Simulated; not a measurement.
Mg$_{2}$Si under load (space group I4/mmm), r2SCAN with spin-orbit coupling, rigid bands run with an electronic-structure code. Condition of this run: biaxial stress xx = yy = -1 GPa (compression positive) (the target of the relaxation). Band gap 0.40 eV, N_c = 5.70e18 cm⁻³ and N_v = 2.36e19 cm⁻³ at 300 K, conductivity masses along x (a = (0.00, 3.19, 3.16) Å; b = (3.19, 0.00, 3.16) Å; c = (3.19, 3.19, 0.00) Å) of 0.259 mₑ (electrons) and 0.423 mₑ (holes). Take k_BT = 0.02585 eV.

Problem. Find the intrinsic carrier density and the intrinsic Fermi level.

Solution. n_i = √(N_c N_v) exp(−E_g/2k_BT) = 1.16e19 × exp(−7.74) = 5.1e15 cm⁻³. The level lies (k_BT/2) ln(N_v/N_c) = 18 meV from mid-gap (positive towards the conduction band). Each 0.1 eV added to the gap lowers n_i by a factor of 6.9.

Problem. What built-in voltage has an abrupt junction with N_A = 1e16 and N_D = 1e18 cm⁻³, all dopants ionised?

Solution. V_bi = E_g/e − (k_BT/e) ln(N_c N_v/(N_A N_D)) = 0.40 − 0.02585 × 9.51 = 0.15 V, for the computed gap.

Problem. What thermal injection velocity √(2k_BT/πm) limits a ballistic channel along the direction named?

Solution. 1.06e7 cm/s for electrons and 8.27e6 cm/s for holes, a ratio of √(m_h/m_e) = 1.28, for dilute carriers.

Rigid bands with the computed gap; masses take one relaxation time for all states.
